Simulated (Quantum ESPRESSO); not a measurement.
**A self-consistent single point of Ga₃Sn (Pm-3m, 4 atoms in the cell) with Quantum ESPRESSO**

Method of the run: PBEsol, GBRV 1.5 ultrasoft (PBESOL) pseudopotentials (plane waves; Quantum ESPRESSO 7.5).

The input file:

```fortran
&CONTROL
 calculation = 'scf'
 prefix = 'ga3sn'
 outdir = './work'
 pseudo_dir = './'
 tprnfor = .true.
 tstress = .true.
/
&SYSTEM
 ibrav = 1
 celldm(1) = 8.2680053295
 nat = 4
 ntyp = 2
 ecutwfc = 50
 ecutrho = 250
 occupations = 'smearing'
 smearing = 'fermi-dirac'
 degauss = 0.0073499
/
&ELECTRONS
 conv_thr = 1.0d-10
/
ATOMIC_SPECIES
Ga    69.7230  ga_pbesol_v1.4.uspp.F.UPF
Sn   118.7100  sn_pbesol_v1.4.uspp.F.UPF
ATOMIC_POSITIONS {bohr}
Ga    0.0000000000    4.1340026647    4.1340026647
Ga    4.1340026647    0.0000000000    4.1340026647
Ga    4.1340026647    4.1340026647    0.0000000000
Sn    0.0000000000    0.0000000000    0.0000000000
K_POINTS {automatic}
6 6 6  0 0 0
```

Output (repeated stretches shortened):

```
     G-vector sticks info
     --------------------
     sticks:   dense  smooth     PW     G-vecs:    dense   smooth      PW
     Sum        1353    1093    325                37561    27081    4385

     bravais-lattice index     =            1
     lattice parameter (alat)  =       8.2680  a.u.
     unit-cell volume          =     565.2001 (a.u.)^3
     number of atoms/cell      =            4
     number of atomic types    =            2
     number of electrons       =        71.00
     number of Kohn-Sham states=           43
     kinetic-energy cutoff     =      50.0000  Ry
     charge density cutoff     =     250.0000  Ry
     scf convergence threshold =      1.0E-10
     mixing beta               =       0.7000
     number of iterations used =            8  plain     mixing
     Exchange-correlation= SLA  PW   PSX  PSC
                           (   1   4  10   8   0   0   0)

     crystal axes: (cart. coord. in units of alat)
               a(1) = (   1.000000   0.000000   0.000000 )
               a(2) = (   0.000000   1.000000   0.000000 )
               a(3) = (   0.000000   0.000000   1.000000 )

     reciprocal axes: (cart. coord. in units 2 pi/alat)
               b(1) = (  1.000000  0.000000  0.000000 )
               b(2) = (  0.000000  1.000000  0.000000 )
               b(3) = (  0.000000  0.000000  1.000000 )

     ./ga_pbesol_v1.4.uspp.F.UPF
     Pseudo is Ultrasoft + core correction, Zval = 19.0
     Using radial grid of  871 points,  6 beta functions with:
     Q(r) pseudized with  8 coefficients,  rinner =    1.250   1.250   1.250
                                                       1.250   1.250

     ./sn_pbesol_v1.4.uspp.F.UPF
     Pseudo is Ultrasoft + core correction, Zval = 14.0
     Using radial grid of  891 points,  6 beta functions with:
     Q(r) pseudized with  8 coefficients,  rinner =    1.350   1.350   1.350
                                                       1.350   1.350

     atomic species   valence    mass     pseudopotential
     Ga               19.00    69.72300     Ga( 1.00)
     Sn               14.00   118.71000     Sn( 1.00)

     48 Sym. Ops., with inversion, found

   Cartesian axes

     site n.     atom                  positions (alat units)
         1        Ga     tau(   1) = (   0.0000000   0.5000000   0.5000000  )
         2        Ga     tau(   2) = (   0.5000000   0.0000000   0.5000000  )
         3        Ga     tau(   3) = (   0.5000000   0.5000000   0.0000000  )
         4        Sn     tau(   4) = (   0.0000000   0.0000000   0.0000000  )

     number of k points=    20  Fermi-Dirac smearing, width (Ry)=  0.0073
                       cart. coord. in units 2pi/alat
        k(    1) = (   0.0000000   0.0000000   0.0000000), wk =   0.0092593
        k(    2) = (   0.0000000   0.0000000   0.1666667), wk =   0.0555556
        k(    3) = (   0.0000000   0.0000000   0.3333333), wk =   0.0555556
   [... 17 lines left out ...]

     Dense  grid:    37561 G-vectors     FFT dimensions: (  45,  45,  45)

     Smooth grid:    27081 G-vectors     FFT dimensions: (  40,  40,  40)

     Initial potential from superposition of free atoms

     starting charge      67.0000, renormalised to      71.0000

     Self-consistent Calculation

     iteration #  1     ecut=    50.00 Ry     beta= 0.70
     Davidson diagonalization with overlap
     ethr =  1.00E-02,  avg # of iterations =  3.2

     total energy              =   -1371.98830067 Ry
     estimated scf accuracy    <      46.46319935 Ry

     iteration #  2     ecut=    50.00 Ry     beta= 0.70
     Davidson diagonalization with overlap
     ethr =  1.00E-02,  avg # of iterations =  3.0

     total energy              =   -1401.95498311 Ry
     estimated scf accuracy    <      40.13735312 Ry

     iteration #  3     ecut=    50.00 Ry     beta= 0.70
     Davidson diagonalization with overlap
     ethr =  1.00E-02,  avg # of iterations =  2.5

     total energy              =   -1404.17041707 Ry
     estimated scf accuracy    <       4.78199184 Ry

   [... 9 blocks of this kind left out ...]

     iteration # 13     ecut=    50.00 Ry     beta= 0.70
     Davidson diagonalization with overlap
     ethr =  6.92E-13,  avg # of iterations =  2.9

     total energy              =   -1403.88101889 Ry
     estimated scf accuracy    <          2.7E-10 Ry

     iteration # 14     ecut=    50.00 Ry     beta= 0.70
     Davidson diagonalization with overlap
     ethr =  3.81E-13,  avg # of iterations =  2.0

     End of self-consistent calculation

          k = 0.0000 0.0000 0.0000 (  3407 PWs)   bands (ev):

   -83.3044 -83.3044 -83.3044 -83.3036 -83.3036 -83.3036 -83.3032 -83.3032
   -83.3032 -10.4776 -10.4776 -10.4699 -10.4699 -10.4699  -3.9709  -3.9602
    -3.9602  -3.9602  -3.8903  -3.8903  -3.8094  -3.8094  -3.8094  -3.7562
    -3.7562  -3.7169  -3.6875  -3.6875  -3.6875  -0.2022   7.4838   8.0185
     8.0185   8.0185   8.0846   8.0846  14.9632  14.9632  14.9632  15.0137
    15.0137  15.0137  18.2617

          k = 0.0000 0.0000 0.1667 (  3367 PWs)   bands (ev):

   -83.3042 -83.3042 -83.3041 -83.3035 -83.3035 -83.3035 -83.3032 -83.3032
   -83.3032 -10.4766 -10.4735 -10.4698 -10.4698 -10.4696  -3.9571  -3.9567
    -3.9454  -3.9454  -3.8886  -3.8790  -3.8126  -3.8126  -3.8126  -3.7662
    -3.7563  -3.7256  -3.7068  -3.7068  -3.6875   0.0188   5.4845   7.8349
     8.2158   8.2710   8.2710  10.7680  13.7358  13.7358  13.8815  13.9268
    15.2385  15.2385  18.6150

   [... 18 blocks of this kind left out ...]

     the Fermi energy is    10.8687 ev

!    total energy              =   -1403.88101889 Ry
     estimated scf accuracy    <          6.2E-12 Ry
     smearing contrib. (-TS)   =      -0.00590420 Ry
     internal energy E=F+TS    =   -1403.87511469 Ry

     The total energy is F=E-TS. E is the sum of the following terms:
     one-electron contribution =   -1092.94895236 Ry
     hartree contribution      =     579.43642107 Ry
     xc contribution           =    -186.40204562 Ry
     ewald contribution        =    -703.96053778 Ry

     convergence has been achieved in  14 iterations

     Forces acting on atoms (cartesian axes, Ry/au):

     atom    1 type  1   force =     0.00000000    0.00000000    0.00000000
   [... zero for the other atoms too ...]

     Total force =     0.000000     Total SCF correction =     0.000000

          total   stress  (Ry/bohr**3)                   (kbar)     P=      -27.77
  -0.00018875   0.00000000   0.00000000          -27.77        0.00        0.00
   0.00000000  -0.00018875   0.00000000            0.00      -27.77        0.00
   0.00000000   0.00000000  -0.00018875            0.00        0.00      -27.77

   JOB DONE.
```

The run converged in 14 iterations.

The starting cell comes from a database of computed structures (which also holds hypothetical and non-ambient phases and stackings), without a prior relaxation at this level.

Cost on one core of a shared machine: roughly 2 min.
